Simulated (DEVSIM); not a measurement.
System: In0.49Ga0.51P n-i-p diode, at 350 K.

| layer (left to right) | material | thickness (μm) | Nd (cm⁻³) | Na (cm⁻³) | τn (s) | τp (s) |
|---|---|---|---|---|---|---|
| 1 | In0.49Ga0.51P | 0.430 | 1.7e17 | - | 1.1e-8 | 1.1e-8 |
| 2 | In0.49Ga0.51P | 0.880 | - | 2.2e11 | 1.1e-8 | 1.1e-8 |
| 3 | In0.49Ga0.51P | 1.80 | - | 2.8e17 | 1.1e-8 | 1.1e-8 |

Left contact: ohmic. Right contact: ohmic. Voltage is applied to the left contact. Recombination: SRH at mid-gap, radiative. Mobility is constant in doping.

The device is made up for the run: typed textbook-type constants, with dimensions and the other settings drawn at random. Values at 300 K; Nc and Nv go as T^1.5, mobilities as T to minus their exponent, the gap by Varshni's rule with the affinity fixed.

| parameter | In0.49Ga0.51P |
|---|---|
| gap (eV) | 1.89 |
| affinity (eV) | 4 |
| permittivity | 11.8 |
| Nc (cm⁻³) | 9e17 |
| Nv (cm⁻³) | 1.3e19 |
| μn (cm²/Vs) | 1500 |
| μp (cm²/Vs) | 80 |
| T exponent of μn | 1.66 |
| T exponent of μp | 2 |
| B (cm³/s) | 1e-10 |
| Varshni α (eV/K) | 0.0005 |
| Varshni β (K) | 250 |

Simulated with DEVSIM: 1D drift-diffusion, Boltzmann statistics, complete ionisation; no tunnelling, impact ionisation, image-force lowering or self-heating.

The minority lifetime in layer 2 was swept, all else fixed.

```csv
minority lifetime in layer 2 (s),dark forward voltage at 1 A/cm² (V)
3.3e-10,?
1.1e-9,1.355
3.3e-9,1.368
1.1e-8,1.384
3.3e-8,1.401
1.1e-7,1.412
3.3e-7,1.418
```

Fill in the missing entries.


- 3.3e-10, dark forward voltage at 1 A/cm² (V): 1.342
